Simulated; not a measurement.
Reference: Fe (Im-3m), r2SCAN, rigid bands (plane waves, PAW, scalar-relativistic); geometry: cell and atoms relaxed with PBEsol.

```
CELL_PARAMETERS angstrom
     -1.39480     1.39480     1.39480
      1.39480    -1.39480     1.39480
      1.39480     1.39480    -1.39480
ATOMIC_POSITIONS crystal
  Fe 0.00000 0.00000 0.00000
```
The run started spin-polarised and ended ferromagnetic, with 2.54 μB per cell.

density of states at the Fermi level per atom: 0.69 states/eV
Drude plasma energy: 6.8 eV
root-mean-square Fermi velocity: 5.3 ×10⁵ m/s

**Question.** Swap Fe for V, keeping the structure type. How do these values move?

**Answer.** V (Im-3m): volume per atom 10.9 to 13.0 Å³; density of states at the Fermi level per atom rises (0.69 states/eV to 1.62 states/eV); Drude plasma energy rises (6.8 eV to 8.4 eV); root-mean-square Fermi velocity falls (5.3 ×10⁵ m/s to 4.7 ×10⁵ m/s).

**Question.** Swap Fe for Nb, keeping the structure type. How do these values move?

**Answer.** Nb (Im-3m): volume per atom 10.9 to 17.5 Å³; density of states at the Fermi level per atom rises (0.69 states/eV to 1.35 states/eV); Drude plasma energy rises (6.8 eV to 9.5 eV); root-mean-square Fermi velocity rises (5.3 ×10⁵ m/s to 6.7 ×10⁵ m/s).

**Question.** Swap Fe for W, keeping the structure type. How do these values move?

**Answer.** W (Im-3m): volume per atom 10.9 to 15.7 Å³; density of states at the Fermi level per atom falls (0.69 states/eV to 0.37 states/eV); Drude plasma energy rises (6.8 eV to 7.7 eV); root-mean-square Fermi velocity rises (5.3 ×10⁵ m/s to 9.7 ×10⁵ m/s).

Moves up to 8 % count as about the same. Metals at this level; values at 300 K, both spins, means over directions. As a rough test of the mesh, the Fermi surface's area from every second k point differs by up to 6 %. Spin-orbit coupling is left out.

Ferromagnetic order is imposed in Fe (Im-3m). Treated as nonmagnetic (a ferromagnetic start lost its moment, other orders weren't tried): V (Im-3m). The missing spin-orbit coupling matters most for W (Im-3m).
